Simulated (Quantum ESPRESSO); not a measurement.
Output of a Quantum ESPRESSO run (abridged):

```
     Message from routine setup:
     using ibrav=0 with symmetry is DISCOURAGED, use correct ibrav instead
     G-vector sticks info
     --------------------
     sticks:   dense  smooth     PW     G-vecs:    dense   smooth      PW
     Sum        1027     823    253                21595    15473    2637

     bravais-lattice index     =            0
     lattice parameter (alat)  =       8.6042  a.u.
     unit-cell volume          =     450.4142 (a.u.)^3
     number of atoms/cell      =            2
     number of atomic types    =            2
     number of electrons       =        20.00
     number of Kohn-Sham states=           14
     kinetic-energy cutoff     =      40.0000  Ry
     charge density cutoff     =     200.0000  Ry
     scf convergence threshold =      1.0E-10
     mixing beta               =       0.3000
     number of iterations used =            8  plain     mixing
     Exchange-correlation=  SLA  PZ   NOGX NOGC
                           (   1   1   0   0   0   0   0)

     crystal axes: (cart. coord. in units of alat)
               a(1) = (   0.000000   0.707107   0.707107 )
               a(2) = (   0.707107   0.000000   0.707107 )
               a(3) = (   0.707107   0.707107   0.000000 )

     reciprocal axes: (cart. coord. in units 2 pi/alat)
               b(1) = ( -0.707107  0.707107  0.707107 )
               b(2) = (  0.707107 -0.707107  0.707107 )
               b(3) = (  0.707107  0.707107 -0.707107 )

     ./tl_lda_v1.2.uspp.F.UPF
     Pseudo is Ultrasoft + core correction, Zval = 13.0
     Using radial grid of  899 points,  6 beta functions with:
     Q(r) pseudized with  6 coefficients,  rinner =    1.100   1.100   1.100
                                                       1.100   1.100

     ./cl_lda_v1.4.uspp.F.UPF
     Pseudo is Ultrasoft + core correction, Zval =  7.0
     Using radial grid of  909 points,  6 beta functions with:
     Q(r) pseudized with  8 coefficients,  rinner =    1.300   1.300   1.300
                                                       1.300   1.300

     atomic species   valence    mass     pseudopotential
     Tl               13.00   204.38000     Tl( 1.00)
     Cl                7.00    35.45000     Cl( 1.00)

     48 Sym. Ops., with inversion, found

   Cartesian axes

     site n.     atom                  positions (alat units)
         1        Tl     tau(   1) = (   0.0000000   0.0000000   0.0000000  )
         2        Cl     tau(   2) = (   0.7071068   0.7071068   0.7071068  )

     number of k points=    10  Fermi-Dirac smearing, width (Ry)=  0.0007
                       cart. coord. in units 2pi/alat
        k(    1) = (   0.0000000   0.0000000   0.0000000), wk =   0.0160000
        k(    2) = (   0.1414214   0.1414214  -0.1414214), wk =   0.1280000
        k(    3) = (   0.2828427   0.2828427  -0.2828427), wk =   0.1280000
   [... 7 lines left out ...]

     Dense  grid:    21595 G-vectors     FFT dimensions: (  40,  40,  40)

     Smooth grid:    15473 G-vectors     FFT dimensions: (  36,  36,  36)

     Initial potential from superposition of free atoms

     starting charge      19.9966, renormalised to      20.0000

     negative rho (up, down):  5.821E-02 0.000E+00

     Self-consistent Calculation

     iteration #  1     ecut=    40.00 Ry     beta= 0.30
     Davidson diagonalization with overlap
     ethr =  1.00E-02,  avg # of iterations =  7.2

     Threshold (ethr) on eigenvalues was too large:
     Diagonalizing with lowered threshold

     Davidson diagonalization with overlap
     ethr =  3.77E-04,  avg # of iterations =  5.3

     negative rho (up, down):  5.819E-02 0.000E+00

     total energy              =    -178.27042756 Ry
     estimated scf accuracy    <       0.07422586 Ry

     iteration #  2     ecut=    40.00 Ry     beta= 0.30
     Davidson diagonalization with overlap
     ethr =  3.71E-04,  avg # of iterations =  2.5

     negative rho (up, down):  5.795E-02 0.000E+00

     total energy              =    -178.27567563 Ry
     estimated scf accuracy    <       0.00785713 Ry

     iteration #  3     ecut=    40.00 Ry     beta= 0.30
     Davidson diagonalization with overlap
     ethr =  3.93E-05,  avg # of iterations =  3.8

     negative rho (up, down):  5.745E-02 0.000E+00

     total energy              =    -178.27654479 Ry
     estimated scf accuracy    <       0.00134134 Ry

   [... 8 blocks of this kind left out ...]

     iteration # 12     ecut=    40.00 Ry     beta= 0.30
     Davidson diagonalization with overlap
     ethr =  3.70E-12,  avg # of iterations =  3.0

     negative rho (up, down):  5.729E-02 0.000E+00

     total energy              =    -178.27669686 Ry
     estimated scf accuracy    <          2.9E-10 Ry

     iteration # 13     ecut=    40.00 Ry     beta= 0.30
     Davidson diagonalization with overlap
     ethr =  1.45E-12,  avg # of iterations =  2.0

     negative rho (up, down):  5.729E-02 0.000E+00

     End of self-consistent calculation

          k = 0.0000 0.0000 0.0000 (  1917 PWs)   bands (ev):

   -10.2219  -6.1946  -6.1946  -6.1946  -6.1789  -6.1789  -0.6640   1.6968
     1.6968   1.6968  10.2483  10.2483  10.2483  12.2148

          k = 0.1414 0.1414-0.1414 (  1937 PWs)   bands (ev):

   -10.1624  -6.1980  -6.1980  -6.1954  -6.1759  -6.1759  -1.0730   1.7535
     1.7535   2.2947   8.0613   9.2469   9.2469  11.8731

   [... 8 blocks of this kind left out ...]

     the Fermi energy is     4.3258 ev

!    total energy              =    -178.27669686 Ry
     estimated scf accuracy    <          9.4E-12 Ry
     smearing contrib. (-TS)   =       0.00000000 Ry
     internal energy E=F+TS    =    -178.27669686 Ry

     The total energy is F=E-TS. E is the sum of the following terms:
     one-electron contribution =     -41.40008829 Ry
     hartree contribution      =      32.72572300 Ry
     xc contribution           =     -71.16232664 Ry
     ewald contribution        =     -98.44000494 Ry

     convergence has been achieved in  13 iterations

     negative rho (up, down):  5.729E-02 0.000E+00

     Forces acting on atoms (cartesian axes, Ry/au):

     atom    1 type  1   force =     0.00000000    0.00000000    0.00000000
     atom    2 type  2   force =     0.00000000   -0.00000000    0.00000000

     Total force =     0.000000     Total SCF correction =     0.000000

     negative rho (up, down):  5.729E-02 0.000E+00
          total   stress  (Ry/bohr**3)                   (kbar)     P=      -32.80
  -0.00022300  -0.00000000  -0.00000000          -32.80       -0.00       -0.00
  -0.00000000  -0.00022300   0.00000000           -0.00      -32.80        0.00
  -0.00000000   0.00000000  -0.00022300           -0.00        0.00      -32.80

   JOB DONE.
```

Task: What input produced this log?

Result: Other spellings and defaults could give the same log, and not every line can be read from it. The input that was run (DFT, LDA (PZ), plane waves, GBRV 1.5 ultrasoft (LDA) pseudopotentials):

```fortran
&control
    calculation = 'scf',
    prefix = 'TlCl',
    outdir = './work',
    pseudo_dir = './',
    tprnfor = .true.,
    tstress = .true.,
/
&system
    ibrav = 0,
    celldm(1) = 8.6041711187,
    nat = 2,
    ntyp = 2,
    ecutwfc = 40,
    ecutrho = 200,
    occupations = 'smearing',
    smearing = 'fermi-dirac',
    degauss = 0.000734986,
/
&electrons
    conv_thr = 1.0d-10,
    mixing_beta = 0.3,
/
ATOMIC_SPECIES
Tl   204.3800  tl_lda_v1.2.uspp.F.UPF
Cl    35.4500  cl_lda_v1.4.uspp.F.UPF
CELL_PARAMETERS alat
   0.0000000000     0.7071067812     0.7071067812
   0.7071067812     0.0000000000     0.7071067812
   0.7071067812     0.7071067812     0.0000000000
ATOMIC_POSITIONS angstrom
Tl    0.0000000000    0.0000000000    0.0000000000
Cl    3.2195500000    3.2195500000    3.2195500000
K_POINTS automatic
5 5 5  0 0 0
```

The starting cell comes from a database of computed structures (which also holds hypothetical and non-ambient phases and stackings), without a prior relaxation at this level. With a pressure of about -3 GPa the cell is away from its equilibrium volume at this level.
